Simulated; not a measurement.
A computed series for BeSe: response to strain

Take BeSe in the zinc blende structure (space group F-43m, No. 216; a = 5.129 Å) as the base. Axes: x, y, z lie along the cube axes.

Strains are applied to the cell and any free atomic positions relax; under biaxial strain the out-of-plane vector relaxes too.

Level of theory: Kohn–Sham DFT with the PBEsol functional, run with PAW and 420 eV plane waves, without spin-orbit coupling.

Candidates:
(a) biaxial strain +1.25 %, plane normal [111], relaxed out of plane
(b) biaxial strain −2.50 %, plane normal [111], relaxed out of plane
(c) biaxial strain −2.08 %, plane normal [111], relaxed out of plane

Q: Order them by out-of-plane strain, lowest first.

A: (a) biaxial strain +1.25 %, plane normal [111], relaxed out of plane (-0.51 %), (c) biaxial strain −2.08 %, plane normal [111], relaxed out of plane (+0.87 %), (b) biaxial strain −2.50 %, plane normal [111], relaxed out of plane (+1.05 %)

No phonon test of stability was made.
